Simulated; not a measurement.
The starting structures come from a database of crystals and need not be the phases stable at ambient conditions.

The decay constant κ of evanescent states in the gap governs leakage through a thin film.

Here is the system:

```
PbS
1.0
    4.19581     0.00000     0.00000
    0.00000     8.39172     0.00000
    0.00000     0.00000     5.93524
Pb S
4 4
Direct
  0.25000   0.12500   0.75001
  0.75000   0.87500   0.24999
  0.75000   0.37500   0.25001
  0.25000   0.62500   0.74999
  0.75000   0.87505   0.75002
  0.25000   0.12495   0.24998
  0.25000   0.62495   0.25002
  0.75000   0.37505   0.74998
```

Space group of this cell: I4/mmm, a very slightly distorted rock salt (ideally Fm-3m). The cell was relaxed by PBE-D3(BJ); by r2SCAN its mean pressure is 1.2 GPa.

Transport runs along the normal of the first two printed cell vectors, the (001) plane of the conventional cell.

No gap correction and no spin-orbit coupling; mid-gap values are interpolated between computed energies.

### Question
State the band gap and the smallest decay constant κ at mid-gap according to r2SCAN.

### Answer
Gap 0.62 eV on a 8×4×6 mesh; κ = 0.075 1/Å, at the zone centre and equally at (0.5, 0) in fractions of the plane's reciprocal vectors.
